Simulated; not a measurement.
We consider SiF4 (I-43m, No. 217, 5 atoms in the cell; start mp-1818), described by LDA (plane waves, PAW).

Run with plane-wave cutoff 520 eV, 10×10×10 k mesh, Fermi–Dirac smearing 0.01 eV, scalar-relativistic PAW data made under PBE.

Cell (relaxed at this level):

```xyz
5
Lattice="-2.5674 2.5674 2.5674 2.5674 -2.5674 2.5674 2.5674 2.5674 -2.5674" Properties=species:S:1:pos:R:3 pbc="T T T"
Si     0.0000     0.0000     0.0000
F      1.6668    -1.6668     1.6668
F      0.9006     0.9006     0.9006
F     -1.6668     1.6668     1.6668
F      1.6668     1.6668    -1.6668
```

Q: Estimate the band gap and bulk modulus B0 that the calculation returns.

A: 
* **band gap**: 7.68 eV (on the SCF k mesh)
* **bulk modulus B0**: 14.2 GPa

Note: the relaxation could not lower the start's symmetry, so the cell can be a saddle point above a distorted one; the bulk modulus is −V dP/dV from two relaxed cells at ±2 % in volume.

Computed values are for the static lattice.

Computing time: roughly 40 core-seconds.

A start named mp-… is a Materials Project structure, which need not be a measured phase.

The program is an electronic-structure code.
